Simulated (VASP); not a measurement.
Sr: energy against strain

Sr (fcc, Fm-3m, 54.500 Å³/atom and stress up to 0.01 GPa in the relaxed cell, cube axes along x, y and z) under a strain ε along a cube axis (axis z), the other axes held. PBE in VASP (plane waves, PAW), 480 eV, 12×12×12 Γ-centred mesh, Gaussian smearing 0.05 eV.

Here s stands for strain and y for E less E0.

```csv
strain (%),E less E0 (meV/atom)
-3.00,?
-1.50,0.47
-1.00,0.20
-0.50,0.04
0.00,0.00
0.50,0.07
1.00,0.25
1.50,0.53
```

The 7 complete rows are fitted with a parabola, y against s. Least squares gives y = 0.000 + 0.0221·s + 0.2224·s². Residuals (row less fit): 0.003, 0.000, -0.005, 0.000, 0.003, 0.006, -0.004; standard error 0.005 (degrees of freedom: 4). Twice the quadratic coefficient over the volume, 2 × 0.2224 meV × 10⁴ × 0.1602 / 54.500 Å³, is the elastic constant C11 = about 13 GPa.

Problem. Predict the withheld y at s = -3.00 from the fit, and compare with the calculation.

Solution. y = 0.000 + 0.0221 × (-3.0) + 0.2224 × (-3.0)² = 1.935 meV/atom. The calculation gives 2.07 meV/atom, 0.135 meV/atom above the prediction (6.5 % of the range of y in the table). The row lies outside the fitted rows, so this is an extrapolation. The scatter of the fitted rows lies at the last printed digit.

A polynomial of degree 3 through the 12 other runs of the series gives 2.04 there, so most of the miss is curvature that the fit leaves out. In a metal these values are sensitive to mesh and smearing; energies are taken to zero smearing, stresses follow the free energy. Rows are the converged runs of the series near zero and its far end, less any whose ions stayed unrelaxed beside relaxed ones; series whose fitted rows scatter by over a few per cent of the range, as at a crossing or softening among them, aren't shown in this form. Most that stay on the fit to the last digits aren't either.
